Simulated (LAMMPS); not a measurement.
MD of CdTe (zinc blende) with 75 % of Te sites Se at zero pressure over temperature, 4096 atoms; each row names its start.

Computed with classical MD, pair style sw, file CdTeZnSeHgS0.sw (LAMMPS).

```
T (K), start                                 state                    volume                  enthalpy  first peak of g(r), Cd-Se  coordination number of Cd by Se                        D(Cd)                        D(Se)                          D(Te)
-------------  -----------------------------------  ------------------------  ------------------------  -------------------------  -------------------------------  ---------------------------  ---------------------------  -----------------------------
300, crystal   crystal; no diffusion seen in 30 ps  29.3464 ± 0.0003 Å³/atom  -2.3472 ± 0.0001 eV/atom        2.64 Å, height 16.3         3.00 (counted to 3.62 Å)                            -                            -                              -
1020, crystal  crystal; no diffusion seen in 30 ps  29.7988 ± 0.0010 Å³/atom  -2.1536 ± 0.0002 eV/atom         2.65 Å, height 9.1         3.00 (counted to 3.70 Å)                            -                            -                              -
1390, melt                                  liquid      32.19 ± 0.08 Å³/atom    -1.685 ± 0.006 eV/atom         2.68 Å, height 6.3         2.84 (counted to 3.50 Å)                            -                            -                              -
1680, melt                                  liquid      33.28 ± 0.03 Å³/atom    -1.484 ± 0.002 eV/atom         2.70 Å, height 4.7         2.81 (counted to 3.62 Å)  (3.59 ± 0.09) × 10^-5 cm²/s  (3.22 ± 0.04) × 10^-5 cm²/s      (4.1 ± 0.2) × 10^-5 cm²/s
2050, melt                                  liquid      35.68 ± 0.03 Å³/atom  -1.2784 ± 0.0008 eV/atom         2.73 Å, height 4.1         2.69 (counted to 3.66 Å)  (1.09 ± 0.03) × 10^-4 cm²/s    (9.6 ± 0.2) × 10^-5 cm²/s  (1.103 ± 0.008) × 10^-4 cm²/s
```

Caution (rows 300, crystal; 1020, crystal): the random arrangement on this lattice is imposed, and need not be a phase that exists in equilibrium.

Caution (rows 1020, crystal; 1390, melt; 1680, melt; 2050, melt): a run this short can hold a crystal over, or a liquid under, the potential's own melting point, which these runs don't give.

Caution (row 1390, melt): enthalpy drifts during the constant-pressure average: a transition or slow ageing; fluctuation values are void.

Caution (rows 1390, melt; 1680, melt; 2050, melt): the real material is a solid solution, which in general melts over a range of temperatures, and it loses its more volatile elements when open.

States go by the mean squared displacement: a species diffuses where it passes 1.5 Å², still rises and gives D over 1e-6 cm²/s; a crystal has left its structure where atoms lie 0.35 Å off their sites on average or a cubic box changes its shape by 3 %, or the axial ratios of another lie 8 % off the starting cell's, which the potential's own relaxation can also do.

Errors of D are the spread over four groups of atoms in one short run; a floor of about 5 %, a picked value, is safer.

Errors shown are sampling errors alone.
